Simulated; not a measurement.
```
CELL_PARAMETERS angstrom
      0.00000    -6.07599    -4.68131
     -5.26196     3.03800    -4.68131
      5.26196     3.03800    -4.68131
ATOMIC_POSITIONS crystal
  Li 0.77951 0.78089 0.28588
  Li 0.78588 0.27951 0.78089
  Li 0.27975 0.77975 0.77975
  Li 0.28089 0.28588 0.27951
  Li 0.27618 0.28310 0.78370
  Li 0.28370 0.77618 0.28310
  Ag 0.74709 0.24709 0.24709
  Li 0.78310 0.78370 0.77618
  Nb 0.49559 0.50689 0.99415
  Nb 0.49415 0.99559 0.50689
  Nb 0.00003 0.50003 0.50003
  Nb 0.00689 0.99415 0.99559
  Nb 0.00249 0.99917 0.49927
  Nb 0.99927 0.50249 0.99917
  Nb 0.50229 0.00229 0.00229
  Nb 0.49917 0.49927 0.50249
  O  0.73435 0.01033 0.43274
  O  0.73131 0.54040 0.92199
  O  0.23784 0.03590 0.91658
  O  0.23208 0.53783 0.42320
  O  0.92320 0.73208 0.53783
  O  0.93274 0.23435 0.01033
  O  0.41658 0.73784 0.03590
  O  0.42199 0.23131 0.54040
  O  0.04040 0.92199 0.23131
  O  0.03783 0.42320 0.73208
  O  0.53590 0.91658 0.73784
  O  0.51033 0.43274 0.23435
  O  0.04565 0.23107 0.42394
  O  0.03859 0.73583 0.91373
  O  0.53748 0.23513 0.92039
  O  0.53312 0.73093 0.42042
  O  0.23583 0.91373 0.53859
  O  0.23093 0.42042 0.03312
  O  0.73513 0.92039 0.03748
  O  0.73107 0.42394 0.54565
  O  0.92042 0.03312 0.73093
  O  0.92394 0.54565 0.23107
  O  0.42039 0.03748 0.23513
  O  0.41373 0.53859 0.73583
```

All values below come from PBE (plane waves to 420 eV, PAW). No spin–orbit coupling; the runs are not spin-polarised; PBE gaps are too small against experiment. Its k-point mesh 3×3×3, Fermi–Dirac width 0.01 eV.

### Question
Give the composition and order of this alloy cell, and its volume, bond lengths and gap.

### Answer
A 40-atom cell of (Li,Ag)NbO3 started in the LiNbO3 type structure, site fractions Li 0.875, Ag 0.125, short-range order -0.14 in the first shell of the mixed sites (0 is random, a negative value favours unlike neighbours), space group R3 at the end, an ordered arrangement that its symmetry holds.
The volume per atom is 11.23 Å³ and the Li–Nb bonds is 3.247 Å on average, from 3.055 to 3.454 (49). The Nb–O bonds comes out as 2.025 Å on average, from 1.875 to 2.192 (48) and the Li–O bonds comes out as 2.200 Å on average, from 2.098 to 2.335 (42). The Ag–Nb bonds is 3.348 Å on average, from 3.282 to 3.552 (8) and the PBE gap over the mesh and listed points off it is 2.53 eV.
